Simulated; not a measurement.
# fcc Rh: the defect S on the Rh site (S_Rh)

Computed with PBE, PAW (plane waves to 420 eV). Set-up: 32-site cell; 6×6×6 shifted k-points; start: the Rh site; not converged in cell size; the relaxation kept the symmetry of the starting site.

Neighbours after relaxation, in Å: of the S atom: Rh 2.72, Rh 2.72, Rh 2.72, Rh 2.72, Rh 2.72, Rh 2.72, Rh 2.72, Rh 2.72 (eight of the twelve Rh neighbours, all equal by symmetry).

Formation energies E_f are those of the neutral cell. Chemical conditions: host crystal and elements as references (Δμ(Rh) = 0.00 eV, Δμ(S) = 0.00 eV; S taken from its element, since no compound that bounds it was computed at this level; only phases computed here count, gases as isolated molecules at 0 K). Reference phases: Rh: fcc Rh, S: S8 molecule in a box.

| charge | moment (μB) | point group | largest move off a lattice site (Å) | E_f, host crystal and elements as references (eV) |
|---|---|---|---|---|
| 0 | not spin-polarised | Oh | 0.015 | 1.21 |

Point groups are those of the whole cell at tolerances of 0.03 and 0.1 Å ("near" where only the looser one holds); none is given for unsettled states.

All states together cost around 5 core-minutes (rough).
